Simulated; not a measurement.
## BaHfO3: stress against strain

BaHfO3 (cubic perovskite, Pm-3m, 14.884 Å³/atom at rest, cube axes along x, y and z) under a strain ε along a cube axis (axis z), the other axes held. PBE in a plane-wave DFT program (PAW, default set), 420 eV, 8×8×8 Γ-centred mesh, Fermi-Dirac smearing 0.05 eV; ions are relaxed within the symmetry of each cell. Stress is positive for a compressed cell.

Here s stands for strain and y for stress zz.

| strain (%) | stress zz (GPa) |
|---|---|
| -1.20 | 3.94 |
| -0.60 | 1.90 |
| 0.00 | -0.01 |
| 0.60 | -1.79 |
| 1.20 | -3.46 |
| 3.00 | ? |

Task: Using a straight line, estimate the missing y at s = 3.00 from the other rows, showing the fit.

Result: Means: s 0, y 0.116. About the means, the sum of products is -11.094 and the sum of squares of s is 3.6000; the slope is their ratio. Least squares gives y = 0.116 - 3.0817·s. Residuals (row less fit): 0.126, -0.065, -0.126, -0.057, 0.122; standard error 0.134 (degrees of freedom: 3). The slope gives the elastic constant C11 = 308 ± 7 GPa. At the withheld row, y = 0.116 - 3.0817 × 3.0 = -9.129 GPa. The calculation gives -7.86 GPa, 1.269 GPa above the prediction (10.8 % of the range of y in the table). The row lies outside the fitted rows, so this is an extrapolation. From the scatter of the fitted rows alone, a prediction at this place has a standard error of 0.258 GPa, so the miss is 4.9 times that.

One order more, fitted to all 11 runs of the series, follows each within 0.04, so the miss is the next term of a smooth law. The primitive cell can neither tilt nor turn polar against its symmetry, as such crystals can under strain. Rows are the converged runs of the series near zero and its far end; series whose fitted rows scatter by over a few per cent of the range, as at a crossing or softening among them, aren't shown in this form. Most that stay on the fit to the last digits aren't either.
